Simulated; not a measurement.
wurtzite CdS, (10-10) cell, strained to ZnS (held in plane at the lattice of ZnS): strain -8.37 and -7.66 % in plane, +8.91 % along the normal after relaxing.

```xyz
8
Lattice="3.8452 0.0000 0.0000 0.0000 6.3057 0.0000 0.0000 0.0000 7.9156" Properties=species:S:1:pos:R:3 pbc="T T T"
Cd     0.0000    -0.0711    -0.0111
S      0.0000     2.4420    -0.1736
Cd     1.9226     3.0818     1.3303
S      1.9226     5.5948     1.4929
Cd     1.9226    -0.0711     3.9467
S      1.9226     2.4420     3.7841
Cd     0.0000     3.0818     5.2881
S      0.0000     5.5948     5.4507
```

Values marked by level come from PBE (plane waves to 420 eV, PAW); PBE with spin-orbit coupling (plane waves to 420 eV, PAW); HSE06 (plane waves to 420 eV, PAW); HSE06 with spin-orbit coupling (plane waves to 420 eV, PAW). Geometries and values that name no level are of the first. Values not marked SOC have no spin–orbit coupling; PBE gaps are too small against experiment. Its k-point mesh 8×5×4, Fermi–Dirac width 0.01 eV. HSE06 ran on meshes of its own (5×3×3, 5×3×2); its edges and gaps are taken over the mesh and over extra points off it, mostly where PBE has its edges.

All levels ran on one geometry.

| level | mesh | gap (eV) | valence edge over the mean potential (eV) | conduction edge (eV) |
|---|---|---|---|---|
| PBE | 8×5×4 | 0.88 | 1.80 | 2.68 |
| HSE06 | 5×3×3 | 1.89 | 1.16 | 3.05 |
| PBE+SOC | 8×5×4 | 0.88 | 1.80 | 2.68 |
| HSE06+SOC | 5×3×2 | 1.89 | 1.17 | 3.05 |
